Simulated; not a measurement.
Chalcopyrite LiInTe2 was calculated with BLYP (PAW).

Run with plane-wave cutoff 520 eV, 8×8×8 k mesh, Fermi–Dirac smearing 0.01 eV, scalar-relativistic PAW data made under PBE.

Results at a series of volumes:

| V (Å³/atom) | E − E_lowest (meV/atom) | P (GPa) |
|---|---|---|
| 34.787 | 4.01 | 0.917 |
| 35.512 | 0.97 | 0.435 |
| 36.237 | 0.00 | 0.003 |
| 36.961 | 0.88 | -0.386 |
| 37.686 | 3.40 | -0.729 |

Q: Estimate the bulk modulus from the pressures at 35.512 and 36.961 Å³/atom, and compare it with a fit to all energies.

A: B = −V dP/dV. Between V = 35.512 and 36.961 Å³/atom, dP/dV = (-0.386 − (0.435))/(36.961 − 35.512) = -0.567 GPa per Å³/atom; at the midpoint 36.236 Å³/atom this gives B ≈ 20.5 GPa. The third-order Birch–Murnaghan fit gives V0 = 36.242 Å³/atom, B0 = 20.4 GPa, B′ = 4.6, which lies within 1 % of that estimate.

Shape and atoms are relaxed at each volume.

Measured, for comparison: equilibrium volume per atom 31.88 Å³/atom (temperature not stated, no zero-point or thermal correction, from a published cell, temperature and pressure not stated; as tabulated in Ma and Brik (2014), arXiv:1410.7489). Computed less measured: equilibrium volume per atom +13.7 %. For the largest miss, another phase or state or a fault of the measured value is possible beside the level's own.

Note: the cell is over a tenth larger than the published one (another phase or state, or a fault of the published cell, is possible).

Spin–orbit coupling is not included.
